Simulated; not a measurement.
Consider the following.

```yaml
crystal:
  lattice:
    - [4.77255, 0.00000, 0.00000]
    - [0.00000, 4.77255, 0.00000]
    - [2.38628, -2.38628, 3.43370]
  atoms:
    - { symbol: Mg, position: [0.75000, 0.75000, 0.50000] }
    - { symbol: Mg, position: [0.25000, 0.25000, 0.50000] }
    - { symbol: Sn, position: [0.00000, 0.00000, 0.00000] }
```

No spin polarisation.

Level of theory: PBE (plane waves to 420 eV, PAW, no SOC). Γ-centred 15×15×15 mesh, Fermi–Dirac width 0.1 eV.

What is the computed band gap?

Zero.

Estimate the space group.

I4/mmm (No. 139).

Estimate the pressure (mean of the normal stresses, compression positive).

0.5 GPa.

The cells carry an imposed strain or load. Stability against distortions was not tested. The cell was made from Mg$_{2}$Sn (space group Fm-3m, No. 225) by this change: biaxial strain −1.00 %, plane normal [001], relaxed out of plane.

The program is a code for electronic structure.
